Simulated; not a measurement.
MgO (I4/mmm), r2SCAN, rigid bands: Condition of this run: uniaxial stress zz = -2 GPa (compression positive) (the target of the relaxation). band gap 5.62 eV, N_c = 5.63e18 cm⁻³ and N_v = 1.84e20 cm⁻³ at 300 K, conductivity masses along z (a = (0.00, 2.10, 2.12) Å; b = (2.10, 0.00, 2.12) Å; c = (2.10, 2.10, 0.00) Å) of 0.368 mₑ (electrons) and 2.30 mₑ (holes). Take k_BT = 0.02585 eV.

### Question
Find the intrinsic carrier density and the intrinsic Fermi level.

### Answer
n_i = √(N_c N_v) exp(−E_g/2k_BT) = 3.22e19 × exp(−108.70) = 2.0e-28 cm⁻³. The level lies (k_BT/2) ln(N_v/N_c) = 45 meV from mid-gap (positive towards the conduction band). Each 0.1 eV added to the gap lowers n_i by a factor of 6.9.

### Question
What thermal injection velocity √(2k_BT/πm) limits a ballistic channel along the direction named?

### Answer
8.87e6 cm/s for electrons and 3.55e6 cm/s for holes, a ratio of √(m_h/m_e) = 2.50, for dilute carriers.

### Question
A film of it is 3 nm thick, with its normal along the direction named. Estimate the confinement energies in an infinite well.

### Answer
ħ²π²/(2m t²) = 0.376 eV·nm²/(m/mₑ × t²) gives 114 meV for electrons and 18.2 meV for holes, so the gap would widen to about 5.75 eV. Finite barriers and nonparabolic bands lower this, and with several valleys or bands the heaviest mass along the normal sets the lowest level, not this average.

Rigid, parabolic bands with the computed gap; masses take one relaxation time for all states. Spin-orbit coupling is left out.
